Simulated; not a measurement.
# A computed series for HfO2: response to strain

Base system: HfO₂ in the fluorite structure (space group Fm-3m, No. 225).

```yaml
crystal:
  lattice:
    - [0.00000, 2.54878, 2.54878]
    - [2.54878, 0.00000, 2.54878]
    - [2.54878, 2.54878, 0.00000]
  atoms:
    - { symbol: Hf, position: [0.00000, 0.00000, 0.00000] }
    - { symbol: O, position: [0.25000, 0.25000, 0.25000] }
    - { symbol: O, position: [0.75000, 0.75000, 0.75000] }
```

Cartesian axes are those of the cell as printed.

Strains are applied to the cell and any free atomic positions relax; under biaxial strain the out-of-plane vector relaxes too.

The values are results of PBE, PAW, 420 eV (no SOC), not measurements.

Notes on the quantities. energy relative to the base: free energy F.

```csv
"biaxial strain, plane normal [001], relaxed out of plane (%)",energy relative to the base (meV/atom)
-3,40.0
-2.5,27.5
-2,17.4
-1.5,9.7
-1,?
-0.5,1.1
0,0.0
```

Fit ΔE = Aε² + Bε³ (ε in %) to the rows shown and predict the withheld row.

Least squares on the printed values gives A = 4.17 and B = -0.090 meV/atom (largest residual 0.0 meV/atom); this predicts 4.3 meV/atom, and the run gives 4.3 meV/atom, in agreement.

Whether these cells are dynamically stable was not tested. This is not the structure that HfO2 has at room temperature and ambient pressure.
